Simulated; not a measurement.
TiB2: isotropic strain +1.00 %

Base system: TiB2 (space group P6/mmm, No. 191; a = 2.9939 Å, c = 3.1595 Å).

Modification: the cell is scaled by 1.0100 in all directions; the atoms relax in the strained cell.

Level of theory: LDA, PAW, cutoff 420 eV, without spin-orbit coupling. Γ-centred 13×13×10 mesh, Fermi–Dirac width 0.05 eV.

The volume per atom grows by 0.248 Å³ (8.18 Å³ → 8.42 Å³) and the space group remains P6/mmm (No. 191). The energy increases by 6.3 meV/atom and the pressure (mean of the normal stresses, compression positive) goes from zero to -7.9 GPa. The band gap stays zero.

Final structure:

```
CELL_PARAMETERS angstrom
      3.02386     0.00000     0.00000
     -1.51193     2.61874     0.00000
      0.00000     0.00000     3.19113
ATOMIC_POSITIONS crystal
  Ti 0.00000 0.00000 0.00000
  B  0.66667 0.33333 0.50000
  B  0.33333 0.66667 0.50000
```

A case with no gap was solved on a k-mesh chosen for an insulator, which is coarse for it. No phonon test of stability was made. All final runs are without spin polarisation.
